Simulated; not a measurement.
**Ga(P,Sb): Ga₁₆P₁₅Sb**

A 32-atom cell of Ga(P,Sb) started in the zinc blende structure, site fractions P 0.938, Sb 0.062, short-range order -0.07 among the nearest mixed sites of the first mixed sublattice (0 is random, a negative value favours unlike neighbours), space group I-43m at the end, an ordered arrangement that its symmetry holds.

The mixing enthalpy is taken against the end members in the zinc blende type, relaxed in the same cell and mesh.

These are PBE (plane waves to 420 eV, PAW) values and carry that method's errors. No spin–orbit coupling; with elements this heavy it can move edges by tenths of an eV. Its k-point mesh 3×3×3, Fermi–Dirac width 0.01 eV.

- volume per atom = 21.35 Å³
- Ga–P bonds (within 1.22 times the sum of covalent radii) = 2.391 Å on average, from 2.380 to 2.405 (60)
- Ga–Sb bonds (within 1.22 times the sum of covalent radii) = 2.590 Å on average, from 2.590 to 2.590 (4)
- mixing enthalpy per site of the mixed sublattice = 29 meV
- departure of the mean lattice parameter from Vegard's line = under 0.15 %, inside the noise of the relaxations
- PBE gap over the mesh and listed points off it = 1.25 eV

```
CELL_PARAMETERS angstrom
     -5.54811     5.54811     5.54811
      5.54811    -5.54811     5.54811
      5.54811     5.54811    -5.54811
ATOMIC_POSITIONS crystal
  Ga 0.99678 0.24848 0.74848
  Ga 0.00171 0.50322 0.50171
  Ga 0.01951 0.75000 0.25000
  Ga 0.24848 0.99678 0.74848
  Ga 0.00171 0.00171 0.00322
  Ga 0.24848 0.24848 0.49678
  Ga 0.25152 0.49829 0.25000
  Ga 0.49829 0.75000 0.75152
  Ga 0.25152 0.75000 0.99829
  Ga 0.50322 0.00171 0.50171
  Ga 0.49829 0.25152 0.25000
  Ga 0.75000 0.49829 0.75152
  Ga 0.48049 0.48049 0.98049
  Ga 0.75000 0.75000 0.51951
  Ga 0.75000 0.01951 0.25000
  Ga 0.75000 0.25152 0.99829
  P  0.24423 0.49691 0.99691
  P  0.25000 0.75000 0.75000
  P  0.25577 0.00267 0.50267
  P  0.49691 0.24423 0.99691
  P  0.25000 0.25000 0.25000
  P  0.49691 0.49691 0.74423
  P  0.49733 0.75000 0.50309
  P  0.75000 0.00309 0.99733
  P  0.49733 0.00309 0.25000
  P  0.75000 0.25000 0.75000
  P  0.75000 0.49733 0.50309
  P  0.00309 0.75000 0.99733
  Sb 0.75000 0.75000 0.25000
  P  0.00267 0.00267 0.75577
  P  0.00267 0.25577 0.50267
  P  0.00309 0.49733 0.25000
```
